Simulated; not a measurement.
## What uniaxial strain ε_zz = +1.00 % does to HgSe

Start from HgSe in the zinc blende structure (space group F-43m, No. 216; a = 6.260 Å). Axes: x, y, z lie along the cube axes.

Modification: the cell is stretched by 1.00 % along z with no lateral relaxation, atoms relaxed at fixed cell.

The values are results of Kohn–Sham DFT with the PBE functional, run with PAW and 420 eV plane waves, without spin-orbit coupling, not measurements. Settings: 13×13×13 k-points, 0.05 eV Fermi–Dirac smearing.

```tsv
quantity	base	changed	shift
volume per atom	30.66 Å³	30.97 Å³	+0.31 Å³
space group	F-43m (No. 216)	I-4m2 (No. 119)	–
shortest interatomic distance	2.711 Å	2.720 Å	+0.009 Å
energy relative to the base (free energy F)	0 meV/atom	+0.5 meV/atom	+0.5 meV/atom
pressure (mean of the normal stresses, compression positive)	0.0 GPa	-0.4 GPa	-0.4 GPa
band gap	zero	zero	–
stress (xx, yy, zz, yz, xz, xy; compression positive) (rough)	–	(-0.4, -0.4, -0.5, 0.0, 0.0, 0.0) GPa	–
```

Final structure:

```
HgSe
1.0
    0.00000     3.12999     3.16129
    3.12999     0.00000     3.16129
    3.12999     3.12999     0.00000
Hg Se
1 1
Direct
  0.00000   0.00000   0.00000
  0.75000   0.75000   0.75000
```

Without a gap, meshes like the base's 13×13×13 leave anisotropic stresses uncertain by several tenths of a GPa, and small strain energies with them. With Hg present, leaving out spin-orbit coupling can change the band edges. Whether these cells are dynamically stable was not tested. All final runs are without spin polarisation. A zero or small gap of HgSe can be the functional's error rather than a property of the material.
